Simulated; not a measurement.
The (10-10) face of hcp Zn can be cut between different planes. Symmetric, stoichiometric slabs of ten atoms in the 1x1 cell (13.4 Å²), with the atoms held at their ideal hcp positions (unrelaxed): top plane Zn, 0.76 Å over the next in the ideal cut; top plane Zn, 1.52 Å over the next in the ideal cut.

All values below come from PBE (plane waves to 420 eV, PAW).

**Question.** Order them by surface energy (lowest first) at the level PBE.

**Answer.** the cut with an outer spacing of 0.76 Å (0.81 J/m²), the cut with an outer spacing of 1.52 Å (1.12 J/m²)
